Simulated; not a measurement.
## CdCu2GeSe4, pressure series

The parent structure is CdCu2GeSe4 (space group I-42m, No. 121; a = 5.7302 Å, c = 11.0241 Å).

Cell and atoms are relaxed at each pressure.

Calculations: DFT with PBEsol, PAW potentials and a 420 eV plane-wave cutoff, no SOC.

```
variant           lattice parameter a  c/a ratio
----------------  -------------------  ---------
base                          5.730 Å      1.924
pressure 0.9 GPa                    …      1.922
pressure 2.1 GPa                    …      1.919
pressure 9 GPa                      …      1.891
pressure 15 GPa                     …      1.853
```

### Question
Some entries are withheld; estimate them.

### Answer

- pressure 0.9 GPa, lattice parameter a: 5.706 Å
- pressure 2.1 GPa, lattice parameter a: 5.678 Å
- pressure 9 GPa, lattice parameter a: 5.563 Å
- pressure 15 GPa, lattice parameter a: 5.507 Å

Load acts through the strain it causes; cell and atoms are relaxed under it. No phonon test of stability was made. Competing high-pressure phases were not computed. All final runs are without spin polarisation.
